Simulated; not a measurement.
Start of a relaxation of cubic HfO2 (1 1 0) on diamond (1 1 0) (film strained to the substrate, started from cuts of the bulks and a machine-learned relaxation), prepared with a machine-learned potential:

```
CELL_PARAMETERS angstrom
      5.05093     0.00000    -0.02211
      0.00000     3.57155     0.03348
      0.49805     1.77659    31.96453
ATOMIC_POSITIONS crystal
  C  0.10461 0.49727 0.07797
  C  0.60450 0.49597 0.07816
  C  0.35437 0.24890 0.07803
  C  0.85472 0.24936 0.07817
  C  0.35839 0.99374 0.04188
  C  0.85556 0.99196 0.04240
  C  0.60877 0.79743 0.04272
  C  0.10711 0.79599 0.04170
  C  0.59802 0.45018 0.15810
  C  0.09807 0.45009 0.15803
  C  0.84806 0.19958 0.15810
  C  0.34802 0.19967 0.15806
  C  0.85139 0.97502 0.11861
  C  0.35117 0.97532 0.11849
  C  0.10137 0.72181 0.11848
  C  0.60116 0.72210 0.11866
  C  0.09166 0.40314 0.23688
  C  0.59164 0.40311 0.23690
  C  0.34164 0.15325 0.23688
  C  0.84166 0.15325 0.23690
  C  0.34485 0.92631 0.19747
  C  0.84487 0.92627 0.19750
  C  0.59485 0.67661 0.19751
  C  0.09487 0.67659 0.19747
  C  0.58531 0.35677 0.31570
  C  0.08531 0.35678 0.31570
  C  0.83531 0.10710 0.31571
  C  0.33531 0.10711 0.31570
  C  0.83848 0.87995 0.27631
  C  0.33847 0.87997 0.27630
  C  0.08847 0.63008 0.27631
  C  0.58847 0.63008 0.27632
  C  0.07920 0.31263 0.39455
  C  0.57913 0.31257 0.39454
  C  0.32917 0.05918 0.39454
  C  0.82916 0.05911 0.39458
  C  0.33223 0.83415 0.35509
  C  0.83222 0.83411 0.35511
  C  0.58222 0.58367 0.35510
  C  0.08223 0.58369 0.35510
  C  0.57301 0.23869 0.47080
  C  0.07378 0.23853 0.47078
  C  0.82337 0.04305 0.47092
  C  0.32353 0.04377 0.47086
  C  0.82611 0.78495 0.43509
  C  0.32604 0.78511 0.43508
  C  0.07600 0.53891 0.43512
  C  0.57617 0.53885 0.43513
  Hf 0.36992 0.19101 0.61651
  Hf 0.87980 0.71579 0.57524
  Hf 0.28860 0.11919 0.73613
  Hf 0.80023 0.64900 0.68577
  Hf 0.26207 0.05336 0.84861
  Hf 0.77334 0.58223 0.79778
  Hf 0.19835 0.97667 0.95968
  Hf 0.70732 0.50615 0.91591
  O  0.63296 0.68603 0.62500
  O  0.62804 0.22036 0.56736
  O  0.10372 0.22131 0.56600
  O  0.13702 0.68664 0.62445
  O  0.58148 0.61680 0.73896
  O  0.49598 0.15312 0.67987
  O  0.99434 0.14995 0.68442
  O  0.08458 0.61792 0.73832
  O  0.56493 0.54407 0.85331
  O  0.47918 0.08257 0.79466
  O  0.97788 0.08393 0.79479
  O  0.06608 0.55165 0.84901
  O  0.45301 0.47733 0.96508
  O  0.43794 0.01183 0.90826
  O  0.93656 0.00993 0.90869
  O  0.97729 0.47357 0.96557
```

Computed with PBE (plane waves to 420 eV, PAW). No spin–orbit coupling; the runs are not spin-polarised. Its k-point mesh 5×7×1, Fermi–Dirac width 0.05 eV.

Held fixed: cell quantities a, b, gamma; free forces relaxed under 0.04 eV/Å.

Task: What does it relax into, and how much energy is released?

Result: The energy falls by 1.260 eV, and the end has space group P1. The HfO2 film doesn't stay cubic: it distorts away from the fluorite structure that it was cut from.

```
CELL_PARAMETERS angstrom
      5.04996     0.00167    -0.10152
      0.00102     3.56980     0.11667
     -0.00584     2.52431    31.54646
ATOMIC_POSITIONS crystal
  C  0.09032 0.57024 0.07857
  C  0.59044 0.56540 0.07844
  C  0.34008 0.33539 0.07823
  C  0.84080 0.33513 0.07828
  C  0.33746 0.07548 0.04538
  C  0.83530 0.07629 0.04539
  C  0.58574 0.88607 0.04387
  C  0.08570 0.88031 0.04127
  C  0.60062 0.49260 0.15961
  C  0.10063 0.49276 0.15955
  C  0.85061 0.24350 0.15952
  C  0.35063 0.24348 0.15952
  C  0.84562 0.03086 0.11960
  C  0.34560 0.03111 0.11957
  C  0.09560 0.78295 0.11938
  C  0.59558 0.78257 0.11959
  C  0.11069 0.41300 0.23993
  C  0.61070 0.41298 0.23995
  C  0.36069 0.16309 0.23991
  C  0.86070 0.16308 0.23992
  C  0.35567 0.95274 0.19976
  C  0.85566 0.95273 0.19977
  C  0.60567 0.70291 0.19981
  C  0.10566 0.70294 0.19976
  C  0.62075 0.33300 0.32027
  C  0.12078 0.33300 0.32027
  C  0.87076 0.08319 0.32027
  C  0.37076 0.08328 0.32022
  C  0.86573 0.87310 0.28010
  C  0.36573 0.87312 0.28008
  C  0.11572 0.62317 0.28011
  C  0.61574 0.62316 0.28012
  C  0.13082 0.25182 0.40043
  C  0.63083 0.25199 0.40046
  C  0.38085 0.00351 0.40044
  C  0.88085 0.00350 0.40064
  C  0.37582 0.79313 0.36042
  C  0.87580 0.79316 0.36048
  C  0.62579 0.54381 0.36051
  C  0.12584 0.54385 0.36051
  C  0.63893 0.14887 0.47466
  C  0.14121 0.14981 0.47466
  C  0.89079 0.94514 0.47875
  C  0.39075 0.95630 0.47618
  C  0.88614 0.70980 0.44142
  C  0.38601 0.70465 0.44157
  C  0.13564 0.47398 0.44174
  C  0.63636 0.47415 0.44179
  Hf 0.40951 0.25794 0.60029
  Hf 0.91342 0.79698 0.55820
  Hf 0.28168 0.13433 0.72250
  Hf 0.79334 0.67899 0.67761
  Hf 0.18403 0.01525 0.84190
  Hf 0.69569 0.55982 0.79704
  Hf 0.06351 0.89498 0.96136
  Hf 0.56752 0.43951 0.91929
  O  0.68162 0.74468 0.61128
  O  0.66128 0.30852 0.55077
  O  0.14178 0.31162 0.54774
  O  0.19133 0.75067 0.60632
  O  0.56906 0.62578 0.73094
  O  0.50350 0.18836 0.66819
  O  0.99650 0.18452 0.67210
  O  0.07703 0.62850 0.72832
  O  0.47372 0.50556 0.85130
  O  0.40837 0.06831 0.78854
  O  0.90040 0.06571 0.79115
  O  0.98079 0.50978 0.84737
  O  0.31574 0.39123 0.96878
  O  0.29524 0.94825 0.90824
  O  0.78571 0.94431 0.91322
  O  0.83532 0.38843 0.97175
```
